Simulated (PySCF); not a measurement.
PySCF 2.14.0, B3LYP/def2-svp, df: trans-1,3,3,3-tetrafluoropropene (F/C=C/C(F)(F)F), 9 atoms. The geometry is a generated start, not checked to be a minimum at this level.

```
Property                      Result
-------------------  ---------------
task                          energy
method                         b3lyp
basis                       def2-svp
two-electron scheme  density fitting
mol.max_memory               3000 MB
mf.max_cycle                     100
mf.conv_tol          1e-09 (default)
mf.grids.level           3 (default)
basis functions                  108
grid points                   119024
```

```xyz
9

F      2.5794    -0.0212     0.0498
C      1.3203     0.3363    -0.1562
C      0.3137    -0.4251     0.2362
C     -1.1121    -0.0432     0.0033
F     -1.7533    -0.9508    -0.7491
F     -1.7971     0.0454     1.1531
F     -1.2455     1.1351    -0.6177
H      1.2321     1.2876    -0.6654
H      0.4624    -1.3642     0.7460
```

With the defaults (mf.DIIS = CDIIS, mf.diis = true, mf.init_guess = minao, mf.damp = 0, mf.diis_start_cycle = 1, mf.diis_space = 8, mf.level_shift = 0) it converges in 12 Fock builds. One run each on 2 threads, 1 BLAS thread, with these changes:
- mf.init_guess = 1e
- mf.diis = false, mf.damp = 0.7, mf.diis_start_cycle = 999
- mf.init_guess = mod_huckel
- mf.diis_space = 12
- mf.level_shift = 0.1 Hartree
- mf.DIIS = EDIIS
- mf.damp = 0.3, mf.diis_start_cycle = 4
- mf.diis = false
- mf.level_shift = 1 Hartree

### Question
Which runs fail or end elsewhere than the default run?

### Answer
No convergence: mf.DIIS = EDIIS; mf.diis = false (the run ends without SCF convergence in 100 cycles). The rest reach the solution of the defaults.

```
setting                                                    Fock builds             end
---------------------------------------------------------  -----------  --------------
the defaults                                                        12   same solution
mf.diis_space = 12                                                  12   same solution
mf.level_shift = 0.1 Hartree                                        12   same solution
mf.damp = 0.3, mf.diis_start_cycle = 4                              15   same solution
mf.init_guess = mod_huckel                                          15   same solution
mf.init_guess = 1e                                                  17   same solution
mf.diis = false, mf.damp = 0.7, mf.diis_start_cycle = 999           28   same solution
mf.level_shift = 1 Hartree                                          29   same solution
mf.DIIS = EDIIS                                                    101  no convergence
mf.diis = false                                                    101  no convergence
```
